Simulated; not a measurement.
End structure of a constructed model of the (111)A surface of zinc-blende CdTe (in the relaxation 1 Cd–In, 1 In–Te bonds broke), Cd-terminated, 2x2 In adatom at T4 (bottom of the slab: 2 H on 4 bottom sites):

```
CELL_PARAMETERS angstrom
      9.36209     0.00000     0.00000
     -4.68105     8.10781     0.00000
      0.00000     0.00000    32.50000
ATOMIC_POSITIONS crystal
  Te 0.99709 0.00287 0.31645
  Te 0.50201 0.99799 0.29681
  Te 0.00183 0.49817 0.29670
  Te 0.49713 0.50291 0.31645
  Cd 0.34920 0.15080 0.33522
  Cd 0.81321 0.18725 0.33525
  Cd 0.31275 0.68679 0.33525
  Cd 0.84934 0.65066 0.33550
  Te 0.33333 0.16667 0.42351
  Te 0.83333 0.16667 0.42351
  Te 0.33333 0.66667 0.42351
  Te 0.83333 0.66667 0.42351
  Cd 0.16667 0.33333 0.45291
  Cd 0.66667 0.33333 0.45291
  Cd 0.16667 0.83333 0.45291
  Cd 0.66667 0.83333 0.45291
  Te 0.16735 0.33265 0.54137
  Te 0.67067 0.33931 0.54152
  Te 0.16069 0.82933 0.54152
  Te 0.66723 0.83277 0.54068
  Cd 0.99826 0.00102 0.57159
  Cd 0.49880 0.00120 0.56590
  Cd 0.00294 0.49706 0.57342
  Cd 0.49898 0.50174 0.57159
  Te 0.98869 0.00588 0.66066
  Te 0.50359 0.99641 0.65415
  Te 0.01080 0.48920 0.66345
  Te 0.49412 0.51131 0.66066
  Cd 0.33508 0.16492 0.66193
  Cd 0.81834 0.17157 0.70482
  Cd 0.32843 0.68166 0.70482
  Cd 0.83983 0.66017 0.66542
  H  0.00336 0.99729 0.26499
  H  0.50271 0.49664 0.26499
  In 0.55737 0.94263 0.75919
```

Set-up: 35 atoms, 16.1 Å thick at the start with caps and adatoms; mesh 3x3x1; 0.025 eV smearing; dipole correction on; 8 atoms held, the rest relaxed; held to the start's symmetry, so lower structures may exist; spin-polarised, ending with about 0.5 μB a cell, a value that depends on the mesh; orders that need a larger cell were not tried, no spin-orbit, no U. The slab shows no gap over 0.04 eV on its mesh. In PBE it is, or lies within 0.01 eV a 1x1 cell of, the lowest of the 2 structures of its composition computed so far; subsurface sites and larger cells were not tried.

Problem. What work function of the top face does PBE give?

Solution. 3.46 eV
